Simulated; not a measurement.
Functionals compared on H on monolayer hBN, one in a 3x3 cell, started at the site 'hollow B', in the program (plane waves, PAW). The structure was relaxed with PBE; the other rows are single points on it, each with its references at the same level. Cutoff 420 eV (500 eV for r2SCAN). The points keep PBE's geometry, so the relaxation of a polaron and the settling of charge on one site are left out.

Set-up: 19 atoms; mesh 3x3x1; 0.01 eV smearing; dipole correction on; 1 atoms held, the rest relaxed; no symmetry held; spin-polarised, ending with about 1.0 μB a cell; orders that need a larger cell were not tried, no spin-orbit, no U, no dispersion correction. At the end it is bonded to B. In PBE it is, or lies within 0.03 eV of, the lowest of the starts that converged. These notes are the PBE run's. r2SCAN: The program's check for a lower electronic state was not made. Adsorption energies are against ½ H2(g). A negative adsorption energy means that the adsorbate is more stable on the surface than in its reference.

| functional | adsorption energy (eV) | gap of the slab on its k-mesh (eV) | highest filled level below the top vacuum level (eV) | magnetic moment of the cell (μB) | rough cost of the single point |
|---|---|---|---|---|---|
| PBE | 2.28 | 0.76 | 5.46 | 1.00 | – |
| RPBE | 2.38 | 0.75 | 5.38 | 1.00 | roughly 90 core-seconds |
| r2SCAN | 2.36 | 1.33 | 5.80 | 1.00 | about 110 core-seconds (a rough figure) |

The program is an electronic-structure code.
